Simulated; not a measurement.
## What tensor shear ε_xz = +0.67 % does to AlN

Consider AlN in the wurtzite structure (space group P6_3mc, No. 186; a = 3.1138 Å, c = 4.9833 Å). Axes: x lies along a and z along c of the hexagonal cell.

One thing is altered: tensor shear ε_xz = +0.67 % (engineering shear γ = 0.0134); the atoms relax in the strained cell.

The values are results of DFT with PBEsol, PAW potentials and a 420 eV plane-wave cutoff, scalar-relativistic without spin-orbit coupling, not measurements. k-mesh 12×12×7 (Γ-centred); smearing 0.05 eV (Fermi–Dirac).

```tsv
quantity	base	changed	shift
volume per atom	10.46 Å³	10.46 Å³	0.00 Å³
space group	P6_3mc (No. 186)	Cc (No. 9)	–
shortest interatomic distance	1.891 Å	1.889 Å	-0.002 Å
energy relative to the base (free energy F)	0 meV/atom	+0.6 meV/atom	+0.6 meV/atom
band gap	4.09 eV	4.09 eV	-0.009 eV
gap character	direct at Γ	direct at Γ	–
electron mass	–	0.30 mₑ along x, 0.30 mₑ along y, 0.29 mₑ along z (at Γ)	–
valence-band top at Γ (three highest levels, from the VBM)	0.00, -0.22, -0.22 eV	0.00, -0.23, -0.24 eV	–
stress (xx, yy, zz, yz, xz, xy; compression positive)	–	(-0.02, 0.01, 0.04, 0.00, -1.49, 0.00) GPa	–
```

Final structure:

```
AlN
1.0
    3.11381     0.00000     0.02086
   -1.55691     2.69664    -0.01043
    0.03339     0.00000     4.98335
Al N
2 2
Direct
  0.33256   0.66665   0.00001
  0.66591   0.33335   0.50001
  0.33412   0.66671   0.38199
  0.66741   0.33329   0.88199
```

Masses are band curvatures over ±0.01 Å⁻¹ around the edge. No phonon test of stability was made. Labels are those of the standard path for the cell's own space group.
